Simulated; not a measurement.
Base system: ZrC in the rock salt structure (space group Fm-3m, No. 225; a = 4.709 Å; relaxed with 0.1 eV smearing). Axes: x, y, z lie along the cube axes.

Method: PBE (PAW; 420 eV plane waves; no SOC).

The change: compressive biaxial strain of 0.50 % in the plane normal to [001], as in epitaxy on a mismatched substrate; the out-of-plane cell vector and the atoms relax.

**Question.** What does the calculation give for the out-of-plane strain after the change?

**Answer.** The out-of-plane strain is +0.23 %.

**Question.** Predict the new energy relative to the base.

**Answer.** The energy goes up by 1.1 meV/atom.

Stability against distortions was not tested. The final runs are not spin-polarised.
